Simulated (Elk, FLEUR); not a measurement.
A FLEUR input for a self-consistent single point of a sheet of CdI₂ (3 atoms in the cell) (DFT, PBE, all-electron FLAPW (FLEUR, film geometry), scalar-relativistic valence):

Input of the input generator:

```
scf CdI2
&input film=t /
8.0124390826 -0.0000000729 0.0000000000
-4.0062194782 6.9389758282 0.0000000000
0.0000000000 0.0000000000 15.1669432112 12.1669432112
1.0
1.0 1.0 1.0

3
48 0.0002980000 -0.0107330000 0.1264592136
53 0.3332240000 0.6671490000 3.0834716056
53 0.6664780000 0.3435840000 -3.0834716056

&comp jspins=1 /
&kpt div1=6 div2=6 div3=1 gamma=t /
&end /
```

```xml
<?xml version="1.0" encoding="UTF-8" standalone="no"?>
<fleurInput fleurInputVersion="0.39">
   <comment>
      scf CdI2                                                                                            
   </comment>
   <calculationSetup>
      <cutoffs Kmax="4.1" Gmax="14.3" GmaxXC="14.3" numbands="0"/>
      <scfLoop itmax="100" minDistance="0.00001" maxIterBroyd="25" imix="Anderson" alpha="0.05" precondParam="0.8" spinf="2.0"/>
      <coreElectrons ctail="T" frcor="F" kcrel="0" coretail_lmax="0"/>
      <xcFunctional name="pbe" relativisticCorrections="F"/>
      <magnetism jspins="1"/>
      <soc l_soc="F" theta="0.0" phi="0.0" spav="F"/>
      <expertModes spex="0" secvar="F"/>
      <geometryOptimization l_f="T" forcealpha="1.0" forcemix="BFGS" epsdisp="0.00001" epsforce="0.00001"/>
      <ldaU l_linMix="F" mixParam="0.05" spinf="1.0"/>
   </calculationSetup>
   <cell>
      <bzIntegration valenceElectrons="52.0" mode="hist" fermiSmearingEnergy="0.00367493">
         <kPointListSelection listName="default-1"/>
         <!-- k-points included here -->
         <xi:include xmlns:xi="http://www.w3.org/2001/XInclude" href="kpts.xml"> </xi:include>
      </bzIntegration>
      <!-- symmetry operations included here -->
      <xi:include xmlns:xi="http://www.w3.org/2001/XInclude" href="sym.xml"> </xi:include>
      <filmLattice scale="1.0" dVac="11.5300" dTilda="14.0300">
         <bravaisMatrixFilm>
            <row-1>    8.0124390826000003    -0.0000000729000000</row-1>
            <row-2>   -4.0062194782000002     6.9389758282000003</row-2>
         </bravaisMatrixFilm>
         <vacuumEnergyParameters vacuum="1" spinUp="-.25" spinDown="-.25"/>
         <vacuumEnergyParameters vacuum="2" spinUp="-.25" spinDown="-.25"/>
      </filmLattice>
   </cell>
   <atomSpecies>
      <species name="Cadmium (Cd)" element="Cd" atomicNumber="48">
         <mtSphere radius="2.47" gridPoints="853" logIncrement="0.015"/>
         <atomicCutoffs lmax="10" lnonsphr="8"/>
         <electronConfig flipSpins="F">
            <coreConfig>(1s1/2) (2s1/2) (2p1/2) (2p3/2) (3s1/2) (3p1/2) (3p3/2) (4s1/2) (3d3/2) (3d5/2)</coreConfig>
            <valenceConfig>(4p1/2) (4p3/2) (5s1/2) (4d3/2) (4d5/2)</valenceConfig>
         </electronConfig>
         <energyParameters s="5" p="5" d="4" f="4"/>
         <lo type="SCLO" l="1" n="4" eDeriv="0"/>
         <lo type="HELO" l="2" n="5" eDeriv="0"/>
      </species>
      <species name="Iodine (I)" element="I" atomicNumber="53">
         <mtSphere radius="2.47" gridPoints="853" logIncrement="0.015"/>
         <atomicCutoffs lmax="10" lnonsphr="8"/>
         <electronConfig flipSpins="F">
            <coreConfig>(1s1/2) (2s1/2) (2p1/2) (2p3/2) (3s1/2) (3p1/2) (3p3/2) (4s1/2) (3d3/2) (3d5/2) (4p1/2) (4p3/2)</coreConfig>
            <valenceConfig>(5s1/2) (4d3/2) (4d5/2) (5p1/2) (5p3/2)</valenceConfig>
            <stateOccupation state="(5p1/2)" spinUp="0.8333333333333" spinDown="0.8333333333333"/>
            <stateOccupation state="(5p3/2)" spinUp="1.6666666666667" spinDown="1.6666666666667"/>
         </electronConfig>
         <energyParameters s="5" p="5" d="5" f="4"/>
         <lo type="SCLO" l="2" n="4" eDeriv="0"/>
      </species>
   </atomSpecies>
   <atomGroups>
      <atomGroup species="Cadmium (Cd)">
         <filmPos label="                   1">.0002980000 -.0107330000 .1264592136</filmPos>
         <force calculate="T" relaxXYZ="TTT"/>
      </atomGroup>
      <atomGroup species="Iodine (I)">
         <filmPos label="                   2">.3332240000 -.3328510000 3.0834716056</filmPos>
         <force calculate="T" relaxXYZ="TTT"/>
      </atomGroup>
      <atomGroup species="Iodine (I)">
         <filmPos label="                   3">-.3335220000 .3435840000 -3.0834716056</filmPos>
         <force calculate="T" relaxXYZ="TTT"/>
      </atomGroup>
   </atomGroups>
   <output dos="F" band="F" slice="F">
      <checks vchk="F" cdinf="F"/>
      <bandDOS minEnergy="-.5*Htr" maxEnergy="0.5*Htr" sigma="0.015" storeEVData="T"/>
      <vacuumDOS vacdos="F" integ="F" star="F" nstars="0" locx1="0.0" locy1="0.0" locx2="0.0" locy2="0.0" nstm="0" tworkf="0.0"/>
      <unfoldingBand unfoldBand="F" supercellX="1" supercellY="1" supercellZ="1"/>
      <plotting iplot="0" polar="F">
         <plot TwoD="T" vec1="  1.0  0.0  0.0" vec2="  0.0  1.0  0.0" vec3="  0.0  0.0  1.0" zero="  0.0  0.0 -0.5" file="plot"/>
      </plotting>
      <chargeDensitySlicing numkpt="0" minEigenval="0.0" maxEigenval="0.0" nnne="0" pallst="F"/>
      <specialOutput eonly="F"/>
      <magneticCircularDichroism mcd="F" energyLo="-10.0" energyUp="0.0"/>
   </output>
  <!-- We include the file relax.xml here to enable relaxations (see documentation) -->
  <xi:include xmlns:xi="http://www.w3.org/2001/XInclude" href="relax.xml"> <xi:fallback/> </xi:include>
</fleurInput>
```

Q: Translate this input to Elk.

A: This is the input that was run; spellings and numerical settings could be chosen otherwise. It covers the self-consistent energy only: the FLEUR input also asks for forces (`l_f="T"`), which Elk would compute with `tforce` set to `.true.`. FLEUR's film has open vacuum on both sides, while Elk repeats the sheet along the third axis. The cell height (here 32.97 bohr) is therefore a free choice that must leave enough vacuum, and the sheet may sit at any height in the cell.

```
tasks
  0

xctype
  20

rgkmax
  7.0

rmtscf
  0.98

stype
  3

swidth
  0.00367493

scale
  8.012439083

avec
    1.0000000000   -0.0000000091    0.0000000000
   -0.4999999921    0.8660254083    0.0000000000
    0.0000000000    0.0000000000    4.1149422915

sppath
  'species/'

atoms
  2   : nspecies
  'Cd.in'   : spfname
  1   : natoms; atposl, bfcmt below
  0.0002980000  -0.0107330000  0.5025570000    0.0 0.0 0.0
  'I.in'   : spfname
  2   : natoms; atposl, bfcmt below
  0.3332240000  0.6671490000  0.5922430000    0.0 0.0 0.0
  0.6664780000  0.3435840000  0.4052000000    0.0 0.0 0.0

ngridk
  6 6 1
```

Basis, cutoffs, solver keys and any potentials are the target program's own. This input uses DFT, PBE, all-electron FP-LAPW, Elk's shipped species files, default APW+lo basis.

The starting cell was generated: these elements placed on a structure prototype, without a prior relaxation; it need not be a known phase or ordering of this composition. Its atoms were displaced at random.
